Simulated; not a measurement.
A structure of (BaO)3/(YAs)3 rock salt (001) superlattice on YAs (YAs held in this type, which need not be the stable form) off equilibrium:

```xyz
12
Lattice="4.1192 0.0000 0.0000 0.0000 4.1192 0.0000 0.0000 0.0000 16.9116" Properties=species:S:1:pos:R:3 pbc="T T T"
Ba     0.0000     0.0000     0.0000
O      2.0596     2.0596     0.0000
Ba     2.0596     2.0596     2.7252
O      0.0000     0.0000     2.7252
Ba     0.0000     0.0000     5.4504
O      2.0596     2.0596     5.4504
Y      2.0596     2.0596     8.2690
As     0.0000     0.0000     8.2690
Y      0.0000     0.0000    11.1810
As     2.0596     2.0596    11.1810
Y      2.0596     2.0596    14.0930
As     0.0000     0.0000    14.0930
```

The numbers are results of PBE (plane waves to 420 eV, PAW), not measurements. Scalar-relativistic, without spin–orbit coupling. Its k-point mesh 9×9×2, Fermi–Dirac width 0.05 eV.

Task: What forces act on the atoms (eV/Å, in the order given), and what is the pressure?

Result: 
| atom | Fx | Fy | Fz |
|---|---|---|---|
| Ba1 | 0.000 | 0.000 | 2.302 |
| O2 | 0.000 | 0.000 | -0.828 |
| Ba3 | 0.000 | 0.000 | 0.000 |
| O4 | 0.000 | 0.000 | 0.000 |
| Ba5 | 0.000 | 0.000 | -2.302 |
| O6 | 0.000 | 0.000 | 0.828 |
| Y7 | 0.000 | 0.000 | -0.610 |
| As8 | 0.000 | 0.000 | 1.899 |
| Y9 | 0.000 | 0.000 | 0.000 |
| As10 | 0.000 | 0.000 | 0.000 |
| Y11 | 0.000 | 0.000 | 0.610 |
| As12 | 0.000 | 0.000 | -1.899 |

Pressure: -0.28 GPa.
